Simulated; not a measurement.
Take AlCo in the CsCl type structure (space group Pm-3m, No. 221; a = 2.852 Å; non-magnetic) as the base.

Structures relaxed with PBE, no SOC.

Base:

Simulated powder pattern, Cu Kα1, λ = 1.54056 Å (kinematic, ideal powder, no thermal factors, no anomalous dispersion; the 14 strongest lines at most, above 2 %, up to 2θ = 90°):

```tsv
2θ (°)	I/Imax (%)	hkl
31.34	22	(100)
44.91	100	(110)
55.78	5.0	(111)
65.39	15	(200)
74.30	5.5	(210)
82.84	29	(211)
```

Modification: full substitution Co → Ni, then cell and atoms are relaxed.

Question: Where do the lines fall after the change?

Answer: 
Simulated powder pattern, Cu Kα1, λ = 1.54056 Å (kinematic, ideal powder, no thermal factors, no anomalous dispersion; the 14 strongest lines at most, above 2 %, up to 2θ = 90°):

| 2θ (°) | I/Imax (%) | hkl |
|---|---|---|
| 30.88 | 24 | (100) |
| 44.24 | 100 | (110) |
| 54.92 | 5.7 | (111) |
| 64.35 | 15 | (200) |
| 73.08 | 6.4 | (210) |
| 81.41 | 30 | (211) |

The indices refer to each structure's own conventional cell; one index is shown for lines that coincide.

Whether these cells are dynamically stable was not tested. Starting moments died away, wholly or in part, for Co → Ni and the base; another magnetic solution may exist. The final runs are not spin-polarised.
